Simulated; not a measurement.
Relaxation of the outer planes of the (111) surface of fcc Cu in its 1x1 cell, outermost plane spacing 2.10 Å in the ideal cut.

Level of theory: PBE (plane waves to 420 eV, PAW).

Set-up: 6 atoms, 10.5 Å thick at the start (thin: gaps and levels are the slab's own); mesh 17x17x1; 0.1 eV smearing; dipole correction on; all atoms relaxed; symmetry of the start imposed; no spin, no spin-orbit, no U.

| plane | atoms | bulk spacing to the next (Å) | relaxed spacing (Å) | change (%) | rumpling (Å) |
|---|---|---|---|---|---|
| 1 | Cu | 2.096 | ___ | ___ | 0.00 |
| 2 | Cu | 2.096 | 2.091 | -0.2 | 0.00 |

Task: Complete the blanks.

Result: 
- 1, relaxed spacing (Å): 2.078
- 1, change (%): -0.9
